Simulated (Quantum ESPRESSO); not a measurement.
Output of a Quantum ESPRESSO run (abridged):

```
     file Be.pbe-n-kjpaw_psl.1.0.0.UPF: wavefunction(s)  2S 2P renormalized
     Message from routine setup:
     using ibrav=0 with symmetry is DISCOURAGED, use correct ibrav instead
     G-vector sticks info
     --------------------
     sticks:   dense  smooth     PW     G-vecs:    dense   smooth      PW
     Sum         313     199     61                 6825     3681     699

     bravais-lattice index     =            0
     lattice parameter (alat)  =       4.3058  a.u.
     unit-cell volume          =     108.0813 (a.u.)^3
     number of atoms/cell      =            2
     number of atomic types    =            1
     number of electrons       =         4.00
     number of Kohn-Sham states=            6
     kinetic-energy cutoff     =      40.0000  Ry
     charge density cutoff     =     240.0000  Ry
     scf convergence threshold =      1.0E-10
     mixing beta               =       0.4000
     number of iterations used =            8  plain     mixing
     Exchange-correlation= SLA  PW   PBX  PBC
                           (   1   4   3   4   0   0   0)

     crystal axes: (cart. coord. in units of alat)
               a(1) = (   0.500000  -0.866025   0.000000 )
               a(2) = (   0.500000   0.866025   0.000000 )
               a(3) = (   0.000000   0.000000   1.563319 )

     reciprocal axes: (cart. coord. in units 2 pi/alat)
               b(1) = (  1.000000 -0.577350  0.000000 )
               b(2) = (  1.000000  0.577350 -0.000000 )
               b(3) = ( -0.000000  0.000000  0.639665 )

     ./Be.pbe-n-kjpaw_psl.1.0.0.UPF
     Pseudo is Projector augmented-wave + core cor, Zval =  2.0
     Shape of augmentation charge: PSQ
     Using radial grid of 1041 points,  4 beta functions with:
     Q(r) pseudized with 0 coefficients

     atomic species   valence    mass     pseudopotential
     Be                2.00     9.01220     Be( 1.00)

      6 Sym. Ops. (no inversion) found

   Cartesian axes

     site n.     atom                  positions (alat units)
         1        Be     tau(   1) = (   0.5000000   0.2886751   0.4127740  )
         2        Be     tau(   2) = (   0.5000000  -0.2886751   1.1724891  )

     number of k points=   234  Fermi-Dirac smearing, width (Ry)=  0.0073

     Number of k-points >= 100: set verbosity='high' to print them.

     Dense  grid:     6825 G-vectors     FFT dimensions: (  24,  24,  36)

     Smooth grid:     3681 G-vectors     FFT dimensions: (  18,  18,  27)

     Initial potential from superposition of free atoms

     starting charge       3.9997, renormalised to       4.0000

     Self-consistent Calculation

     iteration #  1     ecut=    40.00 Ry     beta= 0.40
     Davidson diagonalization with overlap
     ethr =  1.00E-02,  avg # of iterations =  3.8

     Threshold (ethr) on eigenvalues was too large:
     Diagonalizing with lowered threshold

     Davidson diagonalization with overlap
     ethr =  6.50E-05,  avg # of iterations =  7.2

     total energy              =     -13.63737370 Ry
     estimated scf accuracy    <       0.00327996 Ry

     iteration #  2     ecut=    40.00 Ry     beta= 0.40
     Davidson diagonalization with overlap
     ethr =  8.20E-05,  avg # of iterations =  1.1

     total energy              =     -13.63762150 Ry
     estimated scf accuracy    <       0.00072525 Ry

     iteration #  3     ecut=    40.00 Ry     beta= 0.40
     Davidson diagonalization with overlap
     ethr =  1.81E-05,  avg # of iterations =  2.6

     total energy              =     -13.63771028 Ry
     estimated scf accuracy    <       0.00008043 Ry

   [... 5 blocks of this kind left out ...]

     iteration #  9     ecut=    40.00 Ry     beta= 0.40
     Davidson diagonalization with overlap
     ethr =  8.44E-11,  avg # of iterations =  2.0

     total energy              =     -13.63773957 Ry
     estimated scf accuracy    <          2.0E-10 Ry

     iteration # 10     ecut=    40.00 Ry     beta= 0.40
     Davidson diagonalization with overlap
     ethr =  4.90E-12,  avg # of iterations =  4.0

     End of self-consistent calculation

     Number of k-points >= 100: set verbosity='high' to print the bands.

     the Fermi energy is     7.9329 ev

!    total energy              =     -13.63773957 Ry
     estimated scf accuracy    <          1.5E-11 Ry
     smearing contrib. (-TS)   =      -0.00022585 Ry
     internal energy E=F+TS    =     -13.63751373 Ry

     The total energy is F=E-TS. E is the sum of the following terms:
     one-electron contribution =       4.12707881 Ry
     hartree contribution      =       0.00664162 Ry
     xc contribution           =      -3.28321266 Ry
     ewald contribution        =      -6.10601947 Ry
     one-center paw contrib.   =      -8.38200202 Ry

     convergence has been achieved in  10 iterations

     Forces acting on atoms (cartesian axes, Ry/au):

     atom    1 type  1   force =     0.00000000    0.00000000   -0.01516486
     atom    2 type  1   force =     0.00000000    0.00000000    0.01516486

     Total force =     0.021446     Total SCF correction =     0.000002

          total   stress  (Ry/bohr**3)                   (kbar)     P=      -16.21
  -0.00015012  -0.00000000   0.00000000          -22.08       -0.00        0.00
  -0.00000000  -0.00015012   0.00000000           -0.00      -22.08        0.00
   0.00000000   0.00000000  -0.00003035            0.00        0.00       -4.46

   JOB DONE.
```

Q: What input produced this log?

A: Other spellings and defaults could give the same log, and not every line can be read from it. The input that was run (DFT, PBE, plane waves, PSlibrary PAW (PBE) pseudopotentials):

```fortran
&CONTROL
   calculation = 'scf'
   prefix = 'pwscf'
   outdir = './out'
   pseudo_dir = './'
   tprnfor = .true.
   tstress = .true.
/
&SYSTEM
   ibrav = 0
   nat = 2
   ntyp = 1
   ecutwfc = 40
   ecutrho = 240
   occupations = 'smearing'
   smearing = 'fermi-dirac'
   degauss = 0.0073499
/
&ELECTRONS
   conv_thr = 1e-10
   mixing_beta = 0.4
/
ATOMIC_SPECIES
Be     9.0122  Be.pbe-n-kjpaw_psl.1.0.0.UPF
ATOMIC_POSITIONS {angstrom}
Be    1.1392749469    0.6577606973    0.9405261977
Be    1.1392749469   -0.6577606973    2.6715750000
K_POINTS {automatic}
16 16 9  0 0 0
CELL_PARAMETERS {angstrom}
   1.1392749469    -1.9732820919     0.0000000000
   1.1392749469     1.9732820919     0.0000000000
   0.0000000000     0.0000000000     3.5621000000
```

The starting cell has typed, rounded lattice constants, without a prior relaxation at this level. Its lattice was rescaled by up to half a per cent. One atom was moved a little off its site on purpose.
